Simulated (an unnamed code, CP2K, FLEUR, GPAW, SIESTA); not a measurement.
## One structure in several programs: Ca2GaCu2 (Immm, 5 atoms in the cell)

Self-consistent single point.

```
Ca2GaCu2
1.0
   -2.18686     2.72865     4.58024
    2.18686    -2.72865     4.58024
    2.18686     2.72865    -4.58024
Ca Ga Cu
2 1 2
Direct
  0.30549   0.80549   0.50000
  0.69451   0.19451   0.50000
  0.00000   0.00000   0.00000
  0.74647   0.50000   0.24647
  0.25353   0.50000   0.75353
```

Shared settings, as the unnamed code writes them: kpoints.mp_grid.grid = 5 5 5; scf.occupations.method = fermi_dirac; scf.occupations.width = 0.1 eV. Potentials and cutoffs stand in the table.

```csv
code,model,pressure (GPa),largest force (eV/Å),cutoff
FLEUR,"LDA (Perdew-Zunger), all-electron FLAPW (FLEUR), scalar-relativistic valence",–,0.084,Kmax 3.8 1/bohr
SIESTA,"LDA PW92, numerical atomic orbitals DZP, PseudoDojo LDA standard norm-conserving potentials (rewritten from UPF to PSML)",-1.14,0.114,grid 400 Ry
GPAW,"LDA (Perdew-Wang 92), GPAW PAW datasets LDA (gpaw-data 1.0.1)",-6.60,0.070,850 eV
CP2K,"LDA (Pade form), GPW, DZVP-MOLOPT-SR-GTH basis, GTH-PADE potentials (GTH_POTENTIALS)",-6.18,0.084,grid 600 Ry
unnamed code,"LDA (PW92), default PAW files made with PBE",-6.97,0.084,420 eV
```

Size of the force on each atom (eV/Å): Sizes of forces hide their directions.

```json
[
 {"code": "FLEUR", "Ca1": "0.084", "Ca2": "0.084", "Ga3": "0.000", "Cu4": "0.061", "Cu5": "0.061"},
 {"code": "SIESTA", "Ca1": "0.114", "Ca2": "0.114", "Ga3": "0.000", "Cu4": "0.105", "Cu5": "0.105"},
 {"code": "GPAW", "Ca1": "0.070", "Ca2": "0.070", "Ga3": "0.000", "Cu4": "0.047", "Cu5": "0.047"},
 {"code": "CP2K", "Ca1": "0.071", "Ca2": "0.071", "Ga3": "0.000", "Cu4": "0.084", "Cu5": "0.084"},
 {"code": "unnamed code", "Ca1": "0.084", "Ca2": "0.084", "Ga3": "0.000", "Cu4": "0.067", "Cu5": "0.067"}
]
```

A dash marks a value that a program does not give, or that is left out as unsure.

On the unnamed code's run: spin polarisation is off.

The spread over the programs that give each value: pressure within 5.83 GPa; largest force within 0.044 eV/Å.

SIESTA and CP2K use small atom-centred bases, whose incompleteness enters pressures, forces and empty levels differently from a plane-wave cutoff. FLEUR treats all electrons, but the usual bases taken here (sphere radii, linearisation, local orbitals, empty states) were not tested for convergence, so the values are no reference for the others. The unnamed code's pressure is given at a fixed set of plane waves, as the other plane-wave codes print theirs. In the pressure, SIESTA (by 5.64) lies more than 1 GPa from the median of the plane-wave programs. In the force vectors, SIESTA (by 0.191) lies more than 0.08 eV/Å from the median of the plane-wave programs.

The starting cell comes from a database of computed structures (which also holds hypothetical and non-ambient phases and stackings), without a prior relaxation at this level. Its lattice was rescaled by a random factor within 2.5 % of one.

Left out of this page: Elk (not drawn, or without a comparable value).

Keys are those of the unnamed code.
